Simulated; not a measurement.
Surface energy of the (322) surface of fcc Pt in its 1x1 cell, outermost plane spacing 0.48 Å in the ideal cut, worked from total energies, which count from the potentials' own zero.

Method: RPBE, at the PBE geometry (plane waves to 420 eV, PAW).

Set-up: 22 atoms, 10.1 Å thick at the start (thin: gaps and levels are the slab's own); mesh 13x4x1; 0.1 eV smearing; dipole correction on; single point; on the structure that PBE left under its start's symmetry; no spin, no spin-orbit, no U.

```csv
quantity,value
"slab, Pt22",-275803.7115 eV
"bulk cell, Pt, on the slab's in-plane mesh",-12536.7843 eV
area of one face,32.492 Å²
```

What surface energy follows, as the mean over the slab's two faces?

the slab holds N = 22 bulk cells, so E(slab) − N·E(bulk) = 5.544 eV. Divided by 2A = 64.98 Å² this is 85.3 meV/Å², and with 1 eV/Å² = 16.02 J/m², γ = 1.37 J/m².
